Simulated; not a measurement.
**A computed series for LiCl: response to strain**

Start from LiCl in the rock salt structure (space group Fm-3m, No. 225; a = 5.150 Å). Axes: x, y, z lie along the cube axes.

Strains are applied to the cell and any free atomic positions relax; under biaxial strain the out-of-plane vector relaxes too.

All numbers come from DFT with PBE, PAW potentials and a 420 eV plane-wave cutoff, no spin-orbit coupling.

Candidates:
(a) biaxial strain −1.25 %, plane normal [111], relaxed out of plane
(b) biaxial strain +0.42 %, plane normal [111], relaxed out of plane
(c) biaxial strain +2.50 %, plane normal [111], relaxed out of plane
(d) biaxial strain +0.83 %, plane normal [111], relaxed out of plane

For the base:

```
Quantity    Value
--------  -------
Band gap  6.26 eV
```

Question: Order them by band gap, highest first.

Answer: (a) biaxial strain −1.25 %, plane normal [111], relaxed out of plane (6.33 eV), (b) biaxial strain +0.42 %, plane normal [111], relaxed out of plane (6.20 eV), (d) biaxial strain +0.83 %, plane normal [111], relaxed out of plane (6.14 eV), (c) biaxial strain +2.50 %, plane normal [111], relaxed out of plane (5.91 eV)

Whether these cells are dynamically stable was not tested.
